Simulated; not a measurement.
How far PBE and PBEsol part for AlAs, pressure 18 GPa

Consider AlAs in the wurtzite structure (space group P6_3mc, No. 186; a = 4.041 Å, c = 6.643 Å; a model cell, its experimental status unchecked).

(Cell as relaxed with PBE.)

Levels (PAW, earlier PAW set): PBE (420 eV, scalar-relativistic without spin-orbit coupling); PBEsol (420 eV, spin-orbit coupling left out).

Each level relaxes its own structure.

```csv
base,PBE,PBEsol
volume per atom,23.49 Å³,22.83 Å³
lattice parameter a,4.041 Å,4.003 Å
band gap,1.70 eV,1.64 eV
```

One thing is altered: a hydrostatic pressure of 18 GPa.

```json
[
 {"quantity": "valence-band top at Γ (three highest levels, from the VBM)", "PBE": "0.00, 0.00, -0.21 eV", "PBEsol": "0.00, 0.00, -0.22 eV"},
 {"quantity": "band gap", "PBE": "1.63 eV", "PBEsol": "1.52 eV"},
 {"quantity": "lattice parameter a", "PBE": "3.798 Å", "PBEsol": "3.773 Å"},
 {"quantity": "shift of the gap caused by the change", "PBE": "-0.07 eV", "PBEsol": "-0.11 eV"}
]
```

PBE's band gap lies 0.11 eV above PBEsol's; PBE's lattice parameter a lies 0.025 Å above PBEsol's (0.7 %); PBE's shift of the gap caused by the change lies 0.047 eV above PBEsol's. Neither level is exact; PBEsol is the comparison here, not a measurement.

Load acts through the strain it causes; cell and atoms are relaxed under it. Whether these cells are dynamically stable was not tested. No other phases were tried under pressure. This is not the structure that AlAs has at room temperature and ambient pressure.
